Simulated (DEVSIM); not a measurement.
**abrupt In0.49Ga0.51P p-n junction**

System: abrupt In0.49Ga0.51P p-n junction, at 300 K.

| layer (left to right) | material | thickness (μm) | Nd (cm⁻³) | Na (cm⁻³) | τn (s) | τp (s) |
|---|---|---|---|---|---|---|
| 1 | In0.49Ga0.51P | 2.60 | - | 1.2e15 | 2.7e-8 | 2.7e-8 |
| 2 | In0.49Ga0.51P | 0.990 | 2.1e16 | - | 2.7e-8 | 2.7e-8 |

Left contact: ohmic. Right contact: ohmic. Voltage is applied to the left contact. Recombination: SRH at mid-gap, radiative, Auger. Mobility is constant in doping.

Constants are typed, rounded textbook-type inputs, not results; the design itself was drawn at random and stands for no fabricated device. Values at 300 K.

```tsv
parameter	In0.49Ga0.51P
gap (eV)	1.89
affinity (eV)	4
permittivity	11.8
Nc (cm⁻³)	9e17
Nv (cm⁻³)	1.3e19
μn (cm²/Vs)	1500
μp (cm²/Vs)	80
B (cm³/s)	1e-10
Cn (cm⁶/s)	3e-30
Cp (cm⁶/s)	3e-30
```

Model (solved in DEVSIM): 1D drift-diffusion, Boltzmann statistics, complete ionisation; no tunnelling, impact ionisation, image-force lowering or self-heating.

The potential step across the device at zero bias comes out as 1.553 V. The largest field in the device at zero bias is 23000 V/cm. The dark forward voltage at 1 A/cm² is 1.389 V and the dark forward voltage at 100 A/cm² is 1.545 V.

Dark forward current:

(V (V), J (A/cm²)): (0.05, 1.3e-14); (0.10, 4.4e-14); (0.20, 3.5e-13); (0.25, 9.4e-13); (0.30, 2.5e-12); (0.40, 1.8e-11); (0.45, 4.9e-11); (0.55, 3.6e-10); (0.60, 9.8e-10); (0.65, 2.7e-9); (0.75, 2.0e-8); (0.80, 5.4e-8); (0.85, 1.5e-7); (0.95, 1.2e-6); (1.00, 3.5e-6); (1.10, 4.2e-5); (1.15, 0.00019); (1.20, 0.00099); (1.30, 0.037); (1.35, 0.24); (1.40, 1.5); (1.50, 37); (1.55, 110); (1.65, 470); (1.70, 750); (1.75, 1100); (1.85, 1800); (1.90, 2200)

Dark reverse current:

```
V (V)   J (A/cm²)
------  ---------
-0.20    -1.9e-14
-0.50    -3.9e-14
-1.00    -6.8e-14
-1.50    -9.3e-14
-2.00    -1.2e-13
-3.00    -1.5e-13
-4.00    -1.9e-13
-5.00    -2.2e-13
-6.50    -2.6e-13
-8.00    -2.8e-13
-10.00   -3.0e-13
```
